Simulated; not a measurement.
**The (111) surface of cubic ZrO2 (a high-symmetry phase, unstable at 0 K and held by its symmetry) in its 1x1 cell (cut with top plane O, bottom plane O), outermost plane spacing 0.74 Å in the ideal cut**

Method: PBE (plane waves to 420 eV, PAW).

Set-up: 15 atoms, O10Zr5, 13.3 Å thick at the start; mesh 8x8x1; 0.025 eV smearing; dipole correction on; all atoms relaxed; symmetry of the start imposed; no spin, no spin-orbit, no U.

```
Item                                                                                          Result
-------------------------------------------------------------------  -------------------------------
surface energy (mean of both faces)                                                       0.84 J/m^2
surface energy before relaxation                                                           0.89 J/m²
ionisation potential (bulk valence edge below the top vacuum level)                          6.81 eV
electron affinity (the ionisation potential less the bulk band gap)                          3.49 eV
gap of the slab on its k-mesh                                                                3.48 eV
highest filled level below the top vacuum level                                              6.86 eV
energy released by relaxation                                                               0.070 eV
cost                                                                 around 100 core-seconds (rough)
```
